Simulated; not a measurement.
Start of a relaxation of Bi2Se3 on Bi2Se3 on Bi2Se3 (facing Se atop Se, which symmetry holds and which is mostly a maximum against sliding):

```xyz
15
Lattice="4.1256 0.0000 0.0000 -2.0628 3.5728 0.0000 0.0000 0.0000 46.4000" Properties=species:S:1:pos:R:3 pbc="T T T"
Se     0.0000     2.3819     9.0000
Bi     2.0628     1.1909    10.7000
Se     0.0000     0.0000    12.7000
Bi     0.0000     2.3819    14.7000
Se     2.0628     1.1909    16.4000
Se     2.0628     1.1909    19.5000
Bi     0.0000     2.3819    21.2000
Se     0.0000     0.0000    23.2000
Bi     2.0628     1.1909    25.2000
Se     0.0000     2.3819    26.9000
Se     0.0000     2.3819    30.0000
Bi     2.0628     1.1909    31.7000
Se     0.0000     0.0000    33.7000
Bi     0.0000     2.3819    35.7000
Se     2.0628     1.1909    37.4000
```

All values below come from PBE+D3(BJ) (plane waves to 420 eV, PAW). No spin–orbit coupling. Its k-point mesh 9×9×1, Fermi–Dirac width 0.01 eV. A dipole correction is on.

Held fixed: the whole cell; free forces relaxed under 0.012 eV/Å.

Task: What does it relax into, and how much energy is released?

Result: The energy falls by 0.432 eV, and the end has space group P-3m1, which the start had and the run cannot lower; the largest move of an atom within the cell is 0.237 Å (Se5).

```xyz
15
Lattice="4.1256 0.0000 0.0000 -2.0628 3.5728 0.0000 0.0000 0.0000 46.4000" Properties=species:S:1:pos:R:3 pbc="T T T"
Se     0.0000     2.3819     9.1351
Bi     2.0628     1.1909    10.7137
Se     0.0000     0.0000    12.6506
Bi     0.0000     2.3819    14.5814
Se     2.0628     1.1909    16.1633
Se     2.0628     1.1909    19.6885
Bi     0.0000     2.3819    21.2697
Se     0.0000     0.0000    23.2000
Bi     2.0628     1.1909    25.1304
Se     0.0000     2.3819    26.7115
Se     0.0000     2.3819    30.2367
Bi     2.0628     1.1909    31.8187
Se     0.0000     0.0000    33.7493
Bi     0.0000     2.3819    35.6864
Se     2.0628     1.1909    37.2649
```
